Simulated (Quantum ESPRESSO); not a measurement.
Output of a Quantum ESPRESSO run (abridged):

```
     file Ni.pz-n-rrkjus_psl.1.0.0.UPF: wavefunction(s)  3D renormalized
     Message from routine setup:
     using ibrav=0 with symmetry is DISCOURAGED, use correct ibrav instead
     G-vector sticks info
     --------------------
     sticks:   dense  smooth     PW     G-vecs:    dense   smooth      PW
     Sum         673     437    145                14773     7991    1471

     bravais-lattice index     =            0
     lattice parameter (alat)  =       5.3030  a.u.
     unit-cell volume          =     167.9499 (a.u.)^3
     number of atoms/cell      =            2
     number of atomic types    =            2
     number of electrons       =        13.00
     number of Kohn-Sham states=           11
     kinetic-energy cutoff     =      50.0000  Ry
     charge density cutoff     =     300.0000  Ry
     scf convergence threshold =      1.0E-10
     mixing beta               =       0.7000
     number of iterations used =            8  plain     mixing
     Exchange-correlation= LDA
                           (   1   1   0   0   0   0   0)

     crystal axes: (cart. coord. in units of alat)
               a(1) = (   0.704468  -0.709735   0.000000 )
               a(2) = (   0.704468   0.709735   0.000000 )
               a(3) = (   0.000000   0.000000   1.126248 )

     reciprocal axes: (cart. coord. in units 2 pi/alat)
               b(1) = (  0.709755 -0.704488  0.000000 )
               b(2) = (  0.709755  0.704488 -0.000000 )
               b(3) = ( -0.000000  0.000000  0.887904 )

     ./Al.pz-n-rrkjus_psl.1.0.0.UPF
     Pseudo is Ultrasoft + core correction, Zval =  3.0
     Using radial grid of 1135 points,  6 beta functions with:
     Q(r) pseudized with 0 coefficients

     ./Ni.pz-n-rrkjus_psl.1.0.0.UPF
     Pseudo is Ultrasoft + core correction, Zval = 10.0
     Using radial grid of 1195 points,  6 beta functions with:
     Q(r) pseudized with 0 coefficients

     atomic species   valence    mass     pseudopotential
     Al                3.00    26.98150     Al( 1.00)
     Ni               10.00    58.69340     Ni( 1.00)

      8 Sym. Ops., with inversion, found

   Cartesian axes

     site n.     atom                  positions (alat units)
         1        Al     tau(   1) = (   0.0000000   0.0000000   0.0000000  )
         2        Ni     tau(   2) = (   0.7044683   0.0000000   0.5631238  )

     number of k points=   512  Fermi-Dirac smearing, width (Ry)=  0.0037

     Number of k-points >= 100: set verbosity='high' to print them.

     Dense  grid:    14773 G-vectors     FFT dimensions: (  30,  30,  36)

     Smooth grid:     7991 G-vectors     FFT dimensions: (  24,  24,  27)

     Initial potential from superposition of free atoms

     starting charge      12.9978, renormalised to      13.0000

     Self-consistent Calculation

     iteration #  1     ecut=    50.00 Ry     beta= 0.70
     Davidson diagonalization with overlap
     ethr =  1.00E-02,  avg # of iterations =  4.7

     total energy              =    -105.16660971 Ry
     estimated scf accuracy    <       0.27315589 Ry

     iteration #  2     ecut=    50.00 Ry     beta= 0.70
     Davidson diagonalization with overlap
     ethr =  2.10E-03,  avg # of iterations =  3.1

     total energy              =    -104.77948091 Ry
     estimated scf accuracy    <       5.29367663 Ry

     iteration #  3     ecut=    50.00 Ry     beta= 0.70
     Davidson diagonalization with overlap
     ethr =  2.10E-03,  avg # of iterations =  2.3

     total energy              =    -105.35362917 Ry
     estimated scf accuracy    <       0.00274253 Ry

   [... 6 blocks of this kind left out ...]

     iteration # 10     ecut=    50.00 Ry     beta= 0.70
     Davidson diagonalization with overlap
     ethr =  2.49E-11,  avg # of iterations =  1.6

     total energy              =    -105.35596720 Ry
     estimated scf accuracy    <          6.0E-10 Ry

     iteration # 11     ecut=    50.00 Ry     beta= 0.70
     Davidson diagonalization with overlap
     ethr =  4.64E-12,  avg # of iterations =  2.2

     End of self-consistent calculation

     Number of k-points >= 100: set verbosity='high' to print the bands.

     the Fermi energy is    10.9677 ev

!    total energy              =    -105.35596720 Ry
     estimated scf accuracy    <          1.3E-12 Ry
     smearing contrib. (-TS)   =      -0.00056891 Ry
     internal energy E=F+TS    =    -105.35539829 Ry

     The total energy is F=E-TS. E is the sum of the following terms:
     one-electron contribution =     -25.96455931 Ry
     hartree contribution      =      29.01477025 Ry
     xc contribution           =     -43.75784001 Ry
     ewald contribution        =     -64.64776922 Ry

     convergence has been achieved in  11 iterations

     Forces acting on atoms (cartesian axes, Ry/au):

     atom    1 type  1   force =     0.00000000    0.00000000    0.00000000
     atom    2 type  2   force =     0.00000000    0.00000000    0.00000000

     Total force =     0.000000     Total SCF correction =     0.000000

          total   stress  (Ry/bohr**3)                   (kbar)     P=     -138.89
  -0.00076800  -0.00000000   0.00000000         -112.98       -0.00        0.00
  -0.00000000  -0.00085555   0.00000000           -0.00     -125.86        0.00
   0.00000000   0.00000000  -0.00120890            0.00        0.00     -177.84

   JOB DONE.
```

Question: What input produced this log?

Answer: Other spellings and defaults could give the same log, and not every line can be read from it. The input that was run (DFT, LDA (PZ), plane waves, PSlibrary ultrasoft (LDA) pseudopotentials):

```fortran
&CONTROL
   calculation = 'scf'
   prefix = 'alni'
   outdir = './work'
   pseudo_dir = './'
   tprnfor = .true.
   tstress = .true.
/
&SYSTEM
   ibrav = 0
   nat = 2
   ntyp = 2
   ecutwfc = 50
   ecutrho = 300
   occupations = 'smearing'
   smearing = 'fd'
   degauss = 0.0036749
/
&ELECTRONS
   conv_thr = 1.0d-10
   mixing_beta = 0.7
/
ATOMIC_SPECIES
Al    26.9815  Al.pz-n-rrkjus_psl.1.0.0.UPF
Ni    58.6934  Ni.pz-n-rrkjus_psl.1.0.0.UPF
ATOMIC_POSITIONS {crystal}
Al    0.0000000000    0.0000000000    0.0000000000
Ni    0.5000000000    0.5000000000    0.5000000000
K_POINTS {automatic}
15 15 14  0 0 0
CELL_PARAMETERS {angstrom}
   1.9768870000    -1.9916680000     0.0000000000
   1.9768870000     1.9916680000     0.0000000000
   0.0000000000     0.0000000000     3.1604890000
```

The starting cell comes from a database of computed structures (which also holds hypothetical and non-ambient phases and stackings), without a prior relaxation at this level. Its lattice was rescaled by a random factor within 2.5 % of one. Spin polarisation is off. With a pressure of about -14 GPa the cell is away from its equilibrium volume at this level.
